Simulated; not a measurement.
**Thickness series in Sb**

Take Sb in the A7 type structure (space group R-3m, No. 166) as the base.

```xyz
2
Lattice="2.1606 1.2474 3.6799 -2.1606 1.2474 3.6799 0.0000 -2.4949 3.6799" Properties=species:S:1:pos:R:3 pbc="T T T"
Sb     0.0000     0.0000     2.6095
Sb     0.0000     0.0000     8.4301
```

Free-standing slabs (2 atom(s) a layer) normal to the stacking axis with 15 Å of vacuum; in-plane cell relaxed.

All numbers come from PBE-D3(BJ) (plane waves to 420 eV, PAW, no SOC).

Notes on the quantities. excess energy per area of both faces: slab less bulk energy over the cell's area: twice a surface energy; uncertain by up to 0.04 J/m².

```csv
variant,in-plane lattice parameter a,excess energy per area of both faces,shortest interatomic distance
base,4.446 Å,–,2.932 Å
1 layer,2.946 Å,1.53 J/m²,2.931 Å
2 layers,4.036 Å,0.83 J/m²,2.851 Å
3 layers,4.083 Å,1.40 J/m²,2.767 Å
```

The excess energy carries the mismatch between the slab's and the bulk's meshes. Stability against distortions was not tested.

The program is a first-principles code.
